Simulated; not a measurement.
Step 1 of the relaxation of Y on the Hf site + Y on the Hf site + O vacancy in monoclinic HfO2, charge 0: positions (Å) and forces (eV/Å). Method: PBE, PAW (plane waves to 420 eV). 2×2×2 shifted k-points, no spin polarisation. The relaxation began from host sites, with small random moves.

```
95
Lattice="10.3230 0.0000 0.0034 0.0000 10.4240 0.0000 -1.8001 0.0000 10.5525" Properties=species:S:1:pos:R:3:forces:R:3 pbc="T T T"
Y      1.2136     0.1773     1.0685    1.8828   -1.3840    3.1587
Hf     0.7812     2.3797     3.7308    0.5888   -0.4757   -0.3427
Hf     3.4737     2.8207     1.5404    0.0274   -0.4010    0.8539
Hf     3.0204     4.9850     4.1718    0.1817    0.2136    0.1343
O     -0.4154     0.8913     4.4685    0.0171    0.1156    0.3836
O      0.0887     1.6967     1.8534   -2.0034    2.3822   -0.1578
O      1.4450     3.8766     5.1588   -0.1005   -0.0333    0.1120
O      1.8946     3.9540     2.5157   -0.1238    0.1774   -0.1804
O      2.4145     1.3026     2.7420    0.3419    0.0317    1.1380
O      2.7654     1.3205     0.1264   -0.2037    0.9938   -2.4696
O      4.2216     3.5050     3.4390    0.1161   -0.0067   -0.0711
O      4.6721     4.3147     0.8056    0.0340    0.1794   -0.2195
Hf     0.3340     0.2271     6.3843    0.4771   -0.3676   -0.9950
Hf    -0.1187     2.4247     9.0568    2.7420    2.1042   -2.1020
Hf     2.5797     2.8286     6.8242    0.4392   -0.2591   -0.5277
Hf     2.1329     4.9848     9.4503    0.3598    0.6409    0.2136
O     -0.8541     1.7102     7.1736   -0.4720   -0.2726    0.9755
O      0.5308     3.8735    10.4317   -0.2418   -0.2439   -0.3600
O      0.9937     3.9520     7.7977   -0.7215   -0.7636    0.8267
O      1.4483     1.2748     7.9841   -0.2935   -0.0834    1.2749
O      1.9154     1.3365     5.4050   -0.0327    0.1023    0.0091
O      3.3323     3.5021     8.7074   -0.1347    0.0827    0.1106
O      3.7834     4.3248     6.0816   -0.0639   -0.0798    0.0204
Hf     1.2280     5.4330     1.1039    0.3865    0.5871    0.1638
Hf     0.7906     7.5928     3.7454    0.1962    0.6793    0.0097
Hf     3.4775     8.0345     1.5345   -0.2127    0.0960    0.5880
Hf     3.0324    10.2021     4.1839   -0.5166    0.1200   -0.5759
O     -0.4090     6.1050     4.4738   -0.2835   -0.3044    0.1359
O      0.0253     6.9296     1.8383    0.4620   -0.5501   -0.1430
O      1.4371     9.0771     5.1597   -0.0093    0.0968    0.1429
O      1.8700     9.1131     2.5497    0.6657   -0.3278    0.2729
O      2.3649     6.4827     2.7604    0.0408   -0.2985   -0.0978
O      2.8206     6.5497     0.1157   -0.1929   -0.1398    0.0338
O      4.2211     8.7159     3.4374    0.3169   -0.1924   -0.0123
O      4.6754     9.5335     0.8087   -0.2060   -0.0001   -0.1163
Hf     0.3322     5.4295     6.3704    0.1425    0.6037   -0.2915
Hf    -0.1264     7.6519     9.0014   -0.3378   -1.0910   -0.2281
Hf     2.5760     8.0448     6.8245    0.2987   -0.1541   -0.4809
Hf     2.0925    10.1667     9.4910    1.6419    0.5137   -0.7016
O     -1.3261     6.1043     9.7512    0.1133    0.0306   -0.1051
O     -0.8753     6.9216     7.1120    0.2485   -0.0949    0.0560
O      0.5943     9.0633    10.4165   -0.2435   -0.5076   -0.8666
O      1.0084     9.1426     7.7373   -0.5759    0.2650    0.8840
O      1.4731     6.4705     8.0329   -0.1498    0.0075    0.0785
O      1.9180     6.5526     5.3922   -0.0012   -0.0656    0.1646
O      3.3206     8.7132     8.7188   -0.1933    0.0151    0.0502
O      3.7805     9.5393     6.0762   -0.0764   -0.1476    0.0883
Hf     6.3996     0.2252     1.1102    0.9411   -0.1076   -0.2587
Hf     5.9430     2.3816     3.7477    0.1439   -0.2191   -0.3039
Hf     8.6723     2.8769     1.5528   -0.6624   -1.7771    0.2067
Hf     8.1870     4.9909     4.1884   -0.1400    0.1741   -0.2850
O      4.7417     0.8891     4.4713    0.2602    0.1075    0.1675
O      5.1922     1.7206     1.8439   -0.2143    0.1056   -0.0611
O      6.6046     3.8716     5.1473    0.0089    0.0337    0.2177
O      7.0539     3.9400     2.5120    0.0268    0.2094    0.0381
O      7.5337     1.2720     2.7577   -0.1019    0.0360    0.4401
O      8.0010     1.3191     0.1791   -0.2358    1.4652   -0.0432
O      9.3965     3.5053     3.4377   -0.0166    0.2155    0.1478
O      9.8344     4.3237     0.7983    0.4441    0.2771   -0.3317
Hf     5.4955     0.2169     6.3720    0.2972   -0.1655    0.4475
Hf     5.0473     2.3764     9.0226    0.1939   -0.6526    0.0608
Hf     7.7352     2.8371     6.8221   -1.0253   -0.5579   -0.9239
Hf     7.2793     4.9910     9.4592   -0.3764    0.5966   -0.1216
O      3.8403     0.9015     9.7563   -0.4062   -0.0351    0.0068
O      4.2876     1.7096     7.1114   -0.1551    0.1010    0.0453
O      5.7070     3.8659    10.4281    0.0837    0.2295   -0.0468
O      6.1552     3.9402     7.7985    0.2326    0.2292    0.0248
O      6.6322     1.2908     7.9858   -0.2690    1.0505   -0.3822
O      7.0919     1.3431     5.4036    0.0498    0.0880   -0.0616
O      8.4982     3.4625     8.6704    0.3677   -0.2721    1.5046
O      8.9369     4.3209     6.0709    0.1725   -0.1254    0.2675
Hf     6.3947     5.4304     1.1086   -0.0966    0.1201    0.0379
Hf     5.9481     7.5973     3.7313    0.0211    0.2500   -0.0273
Hf     8.6808     8.0070     1.5187   -0.6084    1.9451   -0.1680
Hf     8.1864    10.2025     4.1884   -0.0861   -0.0064   -0.6732
O      4.7526     6.1039     4.4815   -0.0743   -0.0372   -0.0410
O      5.1864     6.9288     1.8399    0.1833   -0.2208   -0.0323
O      6.6076     9.0887     5.1524   -0.0868   -0.1132    0.1035
O      7.0539     9.1670     2.5162    0.0075   -0.2745    0.0168
O      7.5389     6.4741     2.7576   -0.0534   -0.0865   -0.0071
O      7.9890     6.5475     0.1308    0.0417   -0.3516   -0.2245
O      9.3833     8.7149     3.4362    0.1143   -0.1985    0.0536
O      9.8477     9.5767     0.7650   -1.4124   -2.0161    0.5342
Hf     5.5040     5.4388     6.3826   -0.2645    0.1371   -0.2040
Hf     5.0505     7.5863     9.0153    0.3622    1.1410    0.1787
Hf     7.7436     8.0379     6.8125   -0.5231    0.2715    0.0559
Y      7.3329    10.2078     9.4177   -3.0057    1.2784    0.2615
O      3.8516     6.1105     9.7557   -0.3155   -0.4022    0.0972
O      4.2882     6.9270     7.1106    0.1756   -0.1534    0.0556
O      5.7110     9.1268    10.3915   -1.0424   -1.2787    0.7010
O      6.1713     9.1230     7.8376   -0.8463   -0.0772   -1.6976
O      6.6403     6.4823     8.0434    0.0408   -0.4282    0.0586
O      7.0880     6.5456     5.3985    0.0176   -0.0054    0.0131
O      8.4345     8.7260     8.7002    3.4529   -2.3960   -0.7977
O      8.9443     9.5354     6.0853    0.0485    0.1020    0.1151
```

The cell's energy here lies 3.18 eV above the relaxed end, reached after 6 steps.
